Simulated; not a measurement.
The parent structure is AlN in the wurtzite structure (space group P6_3mc, No. 186; a = 3.130 Å, c = 5.017 Å).

(Cell as relaxed with PBE.)

Levels (PAW, earlier PAW set): PBE (420 eV, scalar-relativistic without spin-orbit coupling); r2SCAN (500 eV, no SOC).

Each level relaxes its own structure.

| base | PBE | r2SCAN |
|---|---|---|
| volume per atom | 10.64 Å³ | 10.40 Å³ |
| lattice parameter a | 313.0 pm | 310.7 pm |
| band gap | 4.04 eV | 4.87 eV |

Now apply this change: B takes the place of Al on all its sites, then cell and atoms are relaxed.

| quantity | PBE | r2SCAN |
|---|---|---|
| gap character | indirect, Γ → K | ? |
| band gap | 5.22 eV | ? |
| shift of the gap caused by the change | +1.18 eV | ? |
| electron mass (principal values) | 0.31, 0.51, 0.51 mₑ (at K) | ? |

Problem. What does r2SCAN give?

Solution. 
- gap character, r2SCAN: indirect, Γ → K
- band gap, r2SCAN: 5.74 eV
- shift of the gap caused by the change, r2SCAN: +0.87 eV
- electron mass (principal values), r2SCAN: 0.30, 0.50, 0.50 mₑ (at K)

PBE's band gap lies 0.52 eV below r2SCAN's; PBE's shift of the gap caused by the change lies 0.31 eV above r2SCAN's; the two agree on the gap character. Neither level is exact; r2SCAN is the comparison here, not a measurement.

Masses are band curvatures over ±0.01 Å⁻¹ around the edge. Whether these cells are dynamically stable was not tested.
